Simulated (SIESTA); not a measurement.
SIESTA is run on Ca6Sn2NO (Fm-3m, 10 atoms in the cell), and the run fails. The aim is a self-consistent single point with DFT, GGA PBEsol, numerical atomic orbitals DZP, PseudoDojo PBEsol standard norm-conserving potentials (rewritten from UPF to PSML).

Cell that was meant: a = 6.9005 Å, b = 6.9005 Å, c = 6.9005 Å, α = 60.00°, β = 60.00°, γ = 60.00°.

Part of the input:

```
# files in the folder: Ca.psml Sn.psml N.psml O.psml (PseudoDojo PBEsol standard)
SystemName  ca6sn2no
SystemLabel ca6sn2no

NumberOfAtoms                10
[...]
  3 7 N
  4 8 O
%endblock ChemicalSpeciesLabel
LatticeConstant              6.900450
%block LatticeVectors
     0.000000000    0.707106783    0.707106783
     0.707106783    0.000000000    0.707106783
```

The program printed (abridged):

```
reinit: Reading from file input.fdf

reinit: System Name: ca6sn2no
reinit: System Label: ca6sn2no

ERROR

FDF module: fdf_physical:  no unit specified for LatticeConstant

     File: fdf.F90
     Line:  2144
Note: The following floating-point exceptions are signalling: IEEE_INVALID_FLAG IEEE_OVERFLOW_FLAG
STOP Stopping Program
```

Q: Read the log: what does the program object to, and what is the fix?

A: LatticeConstant is given as a bare number with no unit, and SIESTA stops on it instead of assuming one. To fix it, write the unit after the value; this length is in Å, so add Ang. The program stopped before any SCF iteration.

The sound input it was made from differs as follows (other fixes are possible):
```diff
-SystemName  ca6sn2no
+SystemName  Ca6Sn2NO
-LatticeConstant              6.900450
+LatticeConstant              6.900450 Ang
```

With that input, the run converged in 15 iterations: free energy E − TS -11315.6059 eV; Fermi level (on the code's own zero) -4.78 eV; pressure 6.31 GPa; largest force (vector length) 0.223 eV/Å (DFT, GGA PBEsol, numerical atomic orbitals DZP, PseudoDojo PBEsol standard norm-conserving potentials (rewritten from UPF to PSML)).

On the sound input: the starting cell comes from a database of computed structures (which also holds hypothetical and non-ambient phases and stackings), without a prior relaxation at this level. Values carry the incompleteness of an atom-centred basis. With a pressure of about 6 GPa the cell is away from its equilibrium volume at this level.
